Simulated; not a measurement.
Take HfS₂ in the CdI2 type structure (space group P-3m1, No. 164; a = 3.547 Å, c = 5.577 Å; layered, stacked along the Cartesian z axis) as the base.

Levels (PAW): PBEsol-D3(BJ) (420 eV, no SOC); PBEsol+SOC (420 eV, spin-orbit coupling included).

The geometry is relaxed with PBEsol-D3(BJ).

| Property | Value |
|---|---|
| PBEsol-D3(BJ) hole mass | 0.18 mₑ along c, 3.0 mₑ across (at Γ) |
| PBEsol-D3(BJ) lowest conduction level above the VBM at special points | L 0.45 eV; M 0.62 eV; A 1.53 eV; Γ 1.62 eV |
| PBEsol-D3(BJ) smallest direct gap | 1.50 eV |

### Question
Predict the hole mass, lowest conduction level above the VBM at special points and smallest direct gap from PBEsol+SOC.

### Answer
The hole mass goes from 0.18 mₑ along c, 3.0 mₑ across (at Γ) to 0.18 mₑ along c, 1.9 mₑ across (at Γ); the lowest conduction level above the VBM at special points goes from L 0.45 eV; M 0.62 eV; A 1.53 eV; Γ 1.62 eV to L 0.43 eV; M 0.61 eV; A 1.51 eV; Γ 1.56 eV; the smallest direct gap decreases by 0.06 eV to 1.44 eV.

Single points use the geometry relaxed with PBEsol-D3(BJ). The spin-orbit shifts are approximate. Spin-orbit coupling, missing from the scalar runs, can matter with Hf. Effective masses come from finite differences of ±0.01 Å⁻¹. No phonon test of stability was made.
